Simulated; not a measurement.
Effect of uniaxial strain ε_zz = +5.31 % on Mo

The reference is Mo in the bcc (W type) structure (space group Im-3m, No. 229; a = 3.161 Å; relaxed with 0.1 eV smearing). Axes: x, y, z lie along the cube axes.

One thing is altered: the cell is stretched by 5.31 % along z with no lateral relaxation, atoms relaxed at fixed cell.

Calculations: plane-wave PAW DFT at the PBE level (unnamed code 420 eV), no SOC. Settings: 29×29×29 k-points, 0.1 eV Fermi–Dirac smearing.

```tsv
quantity	base	changed	shift
volume per atom	15.79 Å³	16.63 Å³	+0.84 Å³
space group	Im-3m (No. 229)	I4/mmm (No. 139)	–
shortest interatomic distance	2.738 Å	2.787 Å	+0.049 Å
energy relative to the base (free energy F)	0 meV/atom	+57 meV/atom	+57 meV/atom
pressure (mean of the normal stresses, compression positive)	0.0 GPa	-11.7 GPa	-11.7 GPa
band gap	zero	zero	–
stress (xx, yy, zz, yz, xz, xy; compression positive)	–	(-7.4, -7.4, -20.3, 0.0, 0.0, 0.0) GPa	–
```

Cost of the whole job for the changed cell (relaxation, final SCF and bands): about 40 core-seconds (a rough figure).

No phonon test of stability was made. All final runs are without spin polarisation.
